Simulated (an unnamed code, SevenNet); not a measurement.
For Ti2Ga (P6₃/mmc, No. 194), the machine-learned potential SevenNet-0 (trained on PBE and PBE+U data) gives:

| Item | Value |
|---|---|
| equilibrium lattice constant a | 4.515 Å |
| lattice parameter c | 5.535 Å |

Problem. What does r²SCAN (plane waves, PAW; the unnamed code) give for the same quantities?

Solution. 
- lattice constant a: 4.506 Å (falls by 0.2 %)
- lattice parameter c: 5.451 Å (falls by 1.5 %)

Changes are worked out from the printed values.

Unless a cell is named, each level is at its own relaxed cell (SevenNet-0 16.29, r²SCAN 15.98 Å³/atom).

The crystal itself was run without spin with r²SCAN; a magnetic state was not tried in these runs.

The unnamed code's density-functional and Hartree–Fock values are scalar-relativistic unless marked +SOC, with PAW data made under PBE.
